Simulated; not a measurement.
Se, response to strain

The parent structure is Se (space group P3_121, No. 152; a = 4.5345 Å, c = 5.0415 Å; made of chains). Axes: x lies along a and z along c of the hexagonal cell.

Strains are applied to the cell and any free atomic positions relax; under biaxial strain the out-of-plane vector relaxes too.

All numbers come from PBE (PAW, no spin-orbit coupling).

Candidates:
(a) tensor shear ε_yz = −0.76 %
(b) biaxial strain +0.93 %, plane normal [001], relaxed out of plane
(c) isotropic strain +2.86 %

Base values:

```
Quantity   Result
--------  -------
Band gap  1.04 eV
```

Task: Order them by band gap, highest first.

Result: (b) biaxial strain +0.93 %, plane normal [001], relaxed out of plane (1.09 eV), (a) tensor shear ε_yz = −0.76 % (1.02 eV), (c) isotropic strain +2.86 % (0.89 eV)

Whether these cells are dynamically stable was not tested. No dispersion term is included, though the crystal is made of layers, chains or molecules, so its spacings can come out too wide.
